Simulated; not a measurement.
Consider a (001) superlattice of 6 layers of CdS and 6 of CdSe (both in the rock salt type), in-plane lattice that of BaO; the cell holds Cd12S6Se6 (CdS and CdSe held in this type, which need not be the stable form).

Level of theory: PBE (plane waves to 420 eV, PAW). Spin–orbit coupling is left out; PBE gaps are too small against experiment. Its k-point mesh 8×8×1, Fermi–Dirac width 0.01 eV.

### Question
Predict its period and gap.

### Answer
```
Quantity                                                                                              Result
-----------------------------------------------------------------------  -----------------------------------
period                                                                                               33.92 Å
in-plane lattice vector                                                                              3.941 Å
strain of bulk CdS held on this lattice, in plane and along the normal                 +1.43 %, then -1.15 %
strain of bulk CdSe held on this lattice, in plane and along the normal                -2.85 %, then +2.31 %
PBE gap of the superlattice over the mesh and listed points off it       closed, bands overlapping by 0.4 eV
```
